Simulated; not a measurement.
TiO2 under a change: pressure 3 GPa

Consider TiO$_{2}$ in the rutile structure (space group P4_2/mnm, No. 136; a = 4.597 Å, c = 2.954 Å).

Now apply this change: a hydrostatic pressure of 3 GPa.

Calculations: Kohn–Sham DFT with the r2SCAN functional, run with PAW and 500 eV plane waves, without spin-orbit coupling, earlier PAW set. Settings: 7×7×11 k-points, 0.05 eV Fermi–Dirac smearing.

Volume per atom: 10.28 Å³ (base 10.41 Å³)
Density: 4.30 g/cm³ (base 4.25 g/cm³)
Lattice parameter a: 4.574 Å (base 4.597 Å)
c/a ratio: 0.644 (base 0.643)
Shortest interatomic distance: 1.943 Å (base 1.948 Å)
Enthalpy H = E + PV relative to the base's energy: +0.19 eV/atom
Band gap: 2.24 eV (base 2.22 eV)
Gap character: direct at Γ (base direct at Γ)
Width of the top valence band: 1.68 eV (base 1.65 eV)
Electron mass (principal values): 0.58, 1.2, 1.2 mₑ (at Γ) (base 0.58, 1.2, 1.2 mₑ (at Γ))
Valence-band top at Γ (three highest levels, from the VBM): 0.00, -0.48, -0.48 eV (base 0.00, -0.47, -0.47 eV)

Cost of the whole job for the changed cell (relaxation, final SCF and bands): about 3 core-minutes (a rough figure).

Load acts through the strain it causes; cell and atoms are relaxed under it. Masses are band curvatures over ±0.01 Å⁻¹ around the edge. Stability against distortions was not tested. The final runs are not spin-polarised.
